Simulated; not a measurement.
Worked calculations on one periodic cell of amorphous Si36N48: Si36N48, 84 atoms, volume 959.6 Å³, made by a melt-quench on the CHGNet potential and relaxed with DFT. N atoms were pushed apart under 1.9 Å during the dynamics, to hinder bonds among them. It is a model cell: composition and starting density were chosen by hand, and all elements were melted together. Cycles of charging were run to anneal it. Computed with PBE, scalar-relativistic without spin-orbit coupling (plane waves to 420 eV, PAW). Sampling: a 2×2×2 Γ-centred mesh; Fermi-Dirac width 0.02 eV; no spin polarisation. Its volume was relaxed, its shape was free, and it stands at a mean pressure of 0.1 GPa with stress components up to 0.2 GPa; the relaxation ran on the zone centre alone. Its density went from a set 2.98 to 2.91 g/cm³. The cell is small and was quenched far faster than a real film, so it is one sample of the glass.

Total energies at the same level (extrapolated to zero smearing): the glass cell -41384.048 eV at 0.1 GPa; beta Si3N4, relaxed, -6901.8097 eV for 14 atoms.

Q: How much energy would crystallisation to that phase release at 0 K?

A: Per atom: -41384.048/84 − (-6901.8097/14) = -492.6672 − (-492.9864) = +0.3192 eV. A formula unit has 7 atoms, so this is 7 × 0.3192 = 2.234 eV, or 216 kJ/mol (1 eV = 96.485 kJ/mol). Read it as an upper bound for a slowly cooled glass; no measured value is set beside it.

Q: Count formal charges (Si +4, N -3). What does the count lead one to expect at the Fermi level, and what does the calculation give?

A: 36 × (+4) + 48 × (-3) = 0. The charges balance, so the anion-derived valence states can be full and a gap can open. On this mesh the highest filled and lowest empty level lie 2.00 eV apart; localised defect or tail levels set that (at the zone centre the more localised edge state sits most on one N atom with neighbours Si 1.62 Å, Si 1.64 Å), and the nearest spread-out levels lie 2.8 eV apart.

Four energies for a hole at PBE on the zone centre alone (charged cells in a uniform background, spin-polarised): neutral at the neutral geometry -41383.878 eV; charged at the neutral geometry -41391.019 eV; charged and relaxed -41391.182 eV; neutral at the charged geometry -41383.541 eV.

Q: Find the two relaxation energies and their sum, the reorganisation energy.

A: On charging: -41391.019 − (-41391.182) = 0.163 eV. On discharging: -41383.541 − (-41383.878) = 0.337 eV. The sum is 0.500 eV. The carrier's level spreads over 4 of the 84 atoms' worth, so it counts as localised, most on one N atom with neighbours Si 1.62 Å, Si 1.64 Å (neutral geometry). The values are uncorrected: the image energy of a point charge in this cell, 2.84 × 14.40 / (2 × 9.9) = 2.1 eV before screening, is screened by electrons alone at the fixed geometry and by ions too after relaxing, and the carrier can be spread before it relaxes, so each term can be off by up to that value times 1/ε∞, some tenths of an eV. PBE's self-interaction favours spread-out carriers, so a hybrid can localise more.
